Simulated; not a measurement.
The reference is LiF in the rock salt structure (space group Fm-3m, No. 225; a = 4.0079 Å). Axes: x, y, z lie along the cube axes.

Level of theory: Kohn–Sham DFT with the PBEsol functional, run with PAW and 420 eV plane waves, no spin-orbit coupling.

Before the change:

The electron mass is 0.88 mₑ (at Γ) and the band gap is 9.05 eV.

Now apply this change: compressive biaxial strain of 0.50 % in the plane normal to [001], as in epitaxy on a mismatched substrate; the out-of-plane cell vector and the atoms relax.

Question: What happens to the out-of-plane strain?

Answer: The out-of-plane strain amounts to +0.36 %.

Question: How does this affect the electron mass?

Answer: The electron mass goes from 0.88 mₑ (at Γ) to 0.89 mₑ (at Γ).

Question: Predict the new band gap.

Answer: The band gap rises by 0.046 eV (9.05 eV → 9.09 eV).

Effective masses come from finite differences of ±0.01 Å⁻¹. No phonon test of stability was made.
